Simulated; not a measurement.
Base system: a 16-atom supercell of AgCl in the rock salt structure (space group Fm-3m, No. 225; a = 5.6115 Å) at its relaxed geometry.

(Cell as relaxed with PBE.)

Levels (PAW): PBE (420 eV, scalar-relativistic without spin-orbit coupling); r2SCAN (500 eV, no SOC).

Each level relaxes its own structure.

It is then changed as follows: a neutral Ag on a Cl site (antisite), atoms relaxed at fixed cell, starting from a slightly rattled geometry.

| quantity | PBE | r2SCAN |
|---|---|---|
| pressure | 0.8 GPa | … |
| largest displacement of a host atom from its site in the perfect cell | 1.39 Å | … |
| shift of the substituted atom off its lattice site | 1.42 Å | … |

Predict the r2SCAN column.


- pressure, r2SCAN: 0.2 GPa
- largest displacement of a host atom from its site in the perfect cell, r2SCAN: 1.25 Å
- shift of the substituted atom off its lattice site, r2SCAN: 1.39 Å

PBE's pressure lies 0.6 GPa above r2SCAN's; PBE's largest displacement of a host atom from its site in the perfect cell lies 0.14 Å above r2SCAN's. Neither level is exact; r2SCAN is the comparison here, not a measurement.

The magnetic state is the one reached from the starting moments; the real material's order can differ, and small cells can't hold many antiferromagnetic ones. The cell is small, so the values are those of an ordered compound at a high defect concentration; dilute-limit values will differ. Seeded moments were not kept for Ag on a Cl site (antisite).
